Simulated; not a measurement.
Worked example: self-consistent single point of ZnCo (P3m1, 2 atoms in the cell) in the unnamed code.

Method: PBEsol, default PAW files made with PBE (plane waves; the unnamed code).

The change in words: lattice scaled by 0.98; basis.ecutwfc: 420 eV → 190 eV. Reference geometry:
```yaml
crystal:
  lattice:
    - [2.62026, 0.00000, 0.00000]
    - [-1.31013, 2.26921, 0.00000]
    - [0.00000, 0.00000, 4.19254]
  atoms:
    - { symbol: Zn, position: [0.66667, 0.33333, 0.01193] }
    - { symbol: Co, position: [0.00000, 0.00000, 0.50000], spin: 3.0 }
```
(The spins are starting values, not results.)

Reference input (self-consistent single point, DFT, PBEsol, plane waves, default PAW files made with PBE): basis.ecutwfc = 420 eV; kpoints.mp_grid.grid = 12 12 7; hamiltonian.xc = pbesol; hamiltonian.pseudopotentials = {kind: paw} (the program's default PAW files); magnetization.spin_polarized = true; scf.occupations.method = gaussian; scf.occupations.width = 0.1 eV. This run's input differs from it in these lines:

Unnamed-code input:
```diff
@@ -3,10 +3,10 @@
   lattice:
-    - [2.620256, 0.000000, 0.000000]
-    - [-1.310128, 2.269209, 0.000000]
-    - [0.000000, 0.000000, 4.192538]
+    - [2.567851, 0.000000, 0.000000]
+    - [-1.283925, 2.223825, 0.000000]
+    - [0.000000, 0.000000, 4.108687]
   atoms:
-    - { symbol: Zn, position_ang: [1.310129, 0.756402, 0.050000] }
-    - { symbol: Co, position_ang: [0.000000, 0.000000, 2.096269], spin: 3.0 }
+    - { symbol: Zn, position_ang: [1.283927, 0.741274, 0.049000] }
+    - { symbol: Co, position_ang: [0.000000, 0.000000, 2.054343], spin: 3.0 }
 basis:
-  ecutwfc: 420.0
+  ecutwfc: 190.0
 kpoints:
```

Log, with long lists cut:

```
SCF iter   1: F=—  HF=-8345.775827 eV  |F-HF|=—  |Δ(HF+E_count)|=         —  Δρ=3.20e-1 (↑3.20e-1 ↓1.43e-1)  dr2=1.93e1  dr2_m=2.70e0  M=1.719 μB ∫|m|=1.867 μB  β_m=0.30  ethr=3.10e-3  ⟨swp⟩=3.3  Hψ=15996  notcnv=0
Mixer restart at iter 1: flushing history
all-band conjugate gradients solve this SCF's bands
preconditioner: auto → none
   [... lines left out ...]
SCF iter  12: F=—  HF=-8335.296617 eV  |F-HF|=—  |Δ(HF+E_count)|=   2.20e-7  Δρ=2.78e-5 (↑1.83e-5 ↓2.78e-5)  dr2=2.61e-7  dr2_m=2.72e-8  M=1.186 μB ∫|m|=1.326 μB  β_m=0.78  ethr=1.62e-8  ⟨swp⟩=2.0  Hψ=5576  notcnv=0  defer=163
SCF iter  13: F=-8335.296617 eV  HF=-8335.296617 eV  |F-HF|=6.53e-9  |Δ(HF+E_count)|=   3.63e-9  Δρ=1.03e-5 (↑5.05e-6 ↓1.03e-5)  dr2=1.64e-8  dr2_m=5.63e-9  M=1.186 μB ∫|m|=1.326 μB  ethr=3.45e-10  ⟨swp⟩=4.9  Hψ=16159  notcnv=0
SCF 1 converged in 13 iterations: F = -8335.296617 eV  dr2 = 1.64e-8
Magnetization: 1.1862 μB (15.0931 up, 13.9069 down)
Absolute magnetization: 1.3269 μB (∫|ρ↑−ρ↓|, with the PAW one-centre terms)
Spin contamination: 0.0240 ħ² per cell (⟨S²⟩ above its minimum at these occupations)
Per-site moments (μB) at R_I (Å): [(-0.009258422961962049, 1.0287186194799691), (1.2313166934921391, 1.0287186194799691)]
Free energy (F): -8335.296617 eV
Internal energy: -8335.280435 eV  (E = F + TS)
E sigma→0 (E₀):  -8335.288526 eV
Entropy (-TS):   -0.016182 eV (-8.091 meV/atom)
Fermi energy:    14.506091 eV
--- Forces (eV/Å), atoms counted from 1 ---
  atom   1  Zn    -0.00000000     0.00000000    -0.64872552
  atom   2  Co     0.00000000    -0.00000000     0.64871408
--- Stress (GPa, compression-positive) ---
      -34.715607       0.000000      -0.000000
        0.000000     -34.715607       0.000000
       -0.000000       0.000000     -22.922245
  P = ⅓ Tr σ = -30.7845 GPa (-307.845 kbar)
  The stress holds the Pulay correction. Without it, at fixed plane waves, as pw.x and ABINIT print it: P = -1065.5799 GPa
```

The run converged in 13 iterations. Against the reference run the free energy rises by 19.2 eV/atom, the pressure goes from -9.31 to -30.78 GPa, the largest force goes from 0.348 to 0.649 eV/Å and the size of the net moment goes from 0.71 to 0.59 μB/atom.

The starting cell comes from a database of computed structures (which also holds hypothetical and non-ambient phases and stackings), without a prior relaxation at this level. Its lattice was rescaled by up to half a per cent. One atom was moved a little off its site on purpose. For this run, on top of that: lattice scaled by 0.98. With one magnetic atom in the cell only a parallel order is possible. The unnamed code's pressure includes its estimate of the finite-basis (Pulay) stress. Without the estimate this run gives -1065.58 GPa. The cutoff of 190 eV lies below the one recommended for these files and is far too low for physical results: the large rise in energy and the fall in pressure come from the small basis, not from the compression, which by itself would raise the pressure. The changes in force and moment mix both causes.
